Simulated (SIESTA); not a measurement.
**A self-consistent single point of BaMg6Zn (Amm2, 8 atoms in the cell) with SIESTA**

Method: GGA PBEsol, numerical atomic orbitals DZP, PseudoDojo PBEsol standard norm-conserving potentials (rewritten from UPF to PSML) in SIESTA 5.4.2.

The input file:

```
# files in the folder: Ba.psml Mg.psml Zn.psml (PseudoDojo PBEsol standard)
SystemName  BaMg6Zn
SystemLabel bamg6zn

NumberOfAtoms                8
NumberOfSpecies              3
%block ChemicalSpeciesLabel
  1 56 Ba
  2 12 Mg
  3 30 Zn
%endblock ChemicalSpeciesLabel
LatticeConstant              1.0 Ang
%block LatticeVectors
     5.073200000    0.000000000    0.000000000
     0.000000000    3.510025000    6.053905000
     0.000000000   -3.510025000    6.053905000
%endblock LatticeVectors
AtomicCoordinatesFormat      Ang
%block AtomicCoordinatesAndAtomicSpecies
     2.536600000    0.000000000    8.149403677  1
     0.000000000   -1.976214276    6.866581207  2
     0.000000000    1.976214276    6.866581207  2
     0.000000000   -0.000000000    4.032021808  2
     2.536600000   -1.841078313    5.088912543  2
     2.536600000    1.841078313    5.088912543  2
     2.536600000   -0.000000000    1.958438268  2
     0.000000000    0.000000000   10.380388747  3
%endblock AtomicCoordinatesAndAtomicSpecies

XC.functional                GGA
XC.authors                   PBEsol
PAO.BasisSize                DZP
PAO.EnergyShift              0.01 Ry
MeshCutoff                   350 Ry
%block kgrid.MonkhorstPack
    4   0   0  0.0
    0   3   0  0.0
    0   0   3  0.0
%endblock kgrid.MonkhorstPack
OccupationFunction           MP
OccupationMPOrder            0
ElectronicTemperature        0.136 eV

MaxSCFIterations             150
SCF.Mixer.Method             Broyden
SCF.Mixer.Weight             0.25
SCF.Mixer.History            8
SCF.DM.Tolerance             1.0E-04
Diag.ParallelOverK           true
WriteForces                  true
```

Output, abridged:

```
reinit: Reading from file input.fdf

reinit: System Name: BaMg6Zn
reinit: System Label: bamg6zn

coor:   Atomic-coordinates input format  =     Cartesian coordinates
coor:                                          (in Angstroms)

siesta: Atomic coordinates (Bohr) and species
siesta:      4.79348   0.00000  15.40014  1        1
siesta:      0.00000  -3.73450  12.97596  2        2
siesta:      0.00000   3.73450  12.97596  2        3
siesta:      0.00000  -0.00000   7.61942  2        4
siesta:      4.79348  -3.47913   9.61665  2        5
siesta:      4.79348   3.47913   9.61665  2        6
siesta:      4.79348  -0.00000   3.70091  2        7
siesta:      0.00000   0.00000  19.61609  3        8

siesta: System type = bulk

initatomlists: Number of atoms, orbitals, and projectors:      8    82    84

siesta: ******************** Simulation parameters ****************************
redata: Spin configuration                          = none
redata: Time-Reversal Symmetry                      = T
redata: Number of Atomic Species                    =        3
redata: Mesh Cutoff                                 =   350.0000 Ry
redata: Net charge of the system                    =     0.0000 |e|
redata: Min. number of SCF Iter                     =        0
redata: Max. number of SCF Iter                     =      150
redata: SCF convergence failure will abort job
redata: SCF mix quantity                            = Hamiltonian
redata: Mix DM or H after convergence               =   F
redata: Recompute H after scf cycle                 =   F
redata: Mix DM in first SCF step                    =   T
redata: No kicks to SCF
redata: DM Mixing Weight for Kicks                  =     0.5000
redata: Require Harris convergence for SCF          =   F
redata: Harris energy tolerance for SCF             =     0.000100 eV
redata: Require DM convergence for SCF              =   T
   [... lines left out ...]
diag: Used triangular part                          = Lower
diag: Absolute tolerance                            =  0.100E-15
diag: Orthogonalization factor                      =  0.100E-05
diag: Memory factor                                 =  1.0000

superc: Internal auxiliary supercell:     5 x     3 x     3  =      45
superc: Number of atoms, orbitals, and projectors:    360   3690   3780

                        Single-point calculation

superc: Internal auxiliary supercell:     5 x     3 x     3  =      45
superc: Number of atoms, orbitals, and projectors:    360   3690   3780

outcell: Unit cell vectors (Ang):
        5.073200    0.000000    0.000000
        0.000000    3.510025    6.053905
        0.000000   -3.510025    6.053905

outcell: Cell vector modules (Ang)   :    5.073200    6.997860    6.997860
outcell: Cell angles (23,13,12) (deg):     60.2099     90.0000     90.0000
outcell: Cell volume (Ang**3)        :    215.6045
new_DM -- step:     1
Initializing Density Matrix...

Attempting to read DM from file... Failed...
DM filled with atomic data:

InitMesh: MESH = 60 x 72 x 72 = 311040
InitMesh: Mesh cutoff (required, used) =   350.000   386.581 Ry

stepf: Methfessel-Paxton step function
       Using Hermite-Gauss polynomials of order  0
        iscf     Eharris(eV)        E_KS(eV)     FreeEng(eV)     dDmax    Ef(eV) dHmax(eV)
   scf:    1   -15046.488631   -15766.946983   -15767.068462  3.264614 -1.370264140.089567
   scf:    2   -15850.853461   -16068.101031   -16068.142732  3.813229 -3.194283 57.458889
   scf:    3   -16132.514673   -16104.504833   -16104.534227  0.737316 -3.046661 32.319729
   scf:    4   -16123.507712   -16116.082790   -16116.136133  0.709327 -2.944250 13.084420
   scf:    5   -16118.426633   -16117.386698   -16117.444491  0.215125 -2.946561  5.974094
   scf:    6   -16117.048151   -16117.657053   -16117.723585  0.422388 -2.941694  4.548083
   [... 4 lines left out ...]
   scf:   11   -16117.880815   -16117.880793   -16117.944740  0.000521 -2.963927  0.003094
   scf:   12   -16117.880801   -16117.880797   -16117.944740  0.000109 -2.964105  0.001479
   scf:   13   -16117.880799   -16117.880798   -16117.944740  0.000042 -2.964186  0.001414
   scf:   14   -16117.880799   -16117.880798   -16117.944740  0.000020 -2.964235  0.001025
   scf:   15   -16117.880798   -16117.880798   -16117.944740  0.000011 -2.964267  0.000722
SCF Convergence by DM+H criterion
max |DM_out - DM_in|         :     0.0000109497
max |H_out - H_in|      (eV) :     0.0007222899
SCF cycle converged after 15 iterations

Using DM_out to compute the final energy and forces

siesta: E_KS(eV) =           -16117.8808

siesta: E_KS - E_eggbox =    -16117.8808

siesta: Atomic forces (eV/Ang):
     1   -0.000000   -0.000000    0.004215
     2    0.000000   -0.129354   -0.187127
     3    0.000000    0.129354   -0.187127
     4    0.000000    0.000000   -0.007261
     5    0.000000   -0.073041    0.060835
     6    0.000000    0.073041    0.060835
     7    0.000000    0.000000   -0.052082
     8    0.000000    0.000000    0.325864
   Tot    0.000000   -0.000000    0.018154
   Max    0.325864
   Res    0.098009    sqrt( Sum f_i^2 / 3N )
   Max    0.325864    constrained

Stress tensor Voigt[x,y,z,yz,xz,xy] (kbar):        5.53        1.52       -8.55       -0.00        0.00       -0.00
(Free)E + p*V (eV/cell)   -16117.8774
Target enthalpy (eV/cell)   -16117.9447

siesta: Program's energy decomposition (eV):
siesta: Ebs     =     -3726.705903
siesta: Eions   =     19542.960700
siesta: Ena     =      1311.780011
siesta: Ekin    =      8200.957690
siesta: Enl     =     -4144.277149
siesta: Eso     =         0.000000
siesta: Edftu   =         0.000000
siesta: DEna    =       100.104582
siesta: DUscf   =         5.015941
siesta: DUext   =         0.000000
siesta: Ex      =     -1919.619236
siesta: Ec      =      -128.881937
siesta: Exc     =     -2048.501173
siesta: Eharris =    -16117.880798
siesta: Etot    =    -16117.880798
siesta: FreeEng =    -16117.944740

siesta: Atomic forces (eV/Ang):
siesta:      1   -0.000000   -0.000000    0.004215
siesta:      2    0.000000   -0.129354   -0.187127
siesta:      3    0.000000    0.129354   -0.187127
siesta:      4    0.000000    0.000000   -0.007261
siesta:      5    0.000000   -0.073041    0.060835
siesta:      6    0.000000    0.073041    0.060835
siesta:      7    0.000000    0.000000   -0.052082
siesta:      8    0.000000    0.000000    0.325864
siesta: ----------------------------------------
siesta:    Tot    0.000000   -0.000000    0.018154

siesta: Stress tensor (static) (eV/Ang**3):
siesta:     0.003448   -0.000000    0.000000
siesta:    -0.000000    0.000950   -0.000000
siesta:     0.000000   -0.000000   -0.005336

siesta: Cell volume =        215.604485 Ang**3

siesta: Pressure (static):
siesta:                Solid            Molecule  Units
siesta:           0.00000340         -0.00003036  Ry/Bohr**3
siesta:           0.00031245         -0.00278784  eV/Ang**3
siesta:           0.50060251         -4.46660808  kBar
```

The run converged in 15 iterations.

The starting cell comes from a database of computed structures (which also holds hypothetical and non-ambient phases and stackings), without a prior relaxation at this level. Values carry the incompleteness of an atom-centred basis.
